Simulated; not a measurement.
Zn_Li in rock-salt LiF: one set of geometries, relaxed with PBE, evaluated (PAW, plane waves to 420 eV, 500 eV under r2SCAN) with PBE, r2SCAN.

Cell and caveats: 64-site cell; 2×2×2 shifted k-points; start: the Li site; charged states image-corrected; not converged in cell size.

| quantity | PBE | r2SCAN |
|---|---|---|
| host gap (eV) | 8.83 | 9.79 |
| ε(+1/0) above the VBM (eV), not thermodynamic with PBE or r2SCAN | 6.36 | 7.18 |
| ε(0/−1) above the VBM (eV), not thermodynamic with PBE or r2SCAN | 6.11 | 6.86 |
| neutral formation energy against bcc Li, hcp Zn (eV) | 5.48 | 5.49 |
| largest moment on one atom at charge 0 (μB) | 0.23 | 0.23 |

PBE narrows the gap by 0.96 eV against r2SCAN, the highest level run, and puts the levels 0.78 eV lower above the valence-band maximum on average.

The program is a quantum-chemistry and plane-wave code.
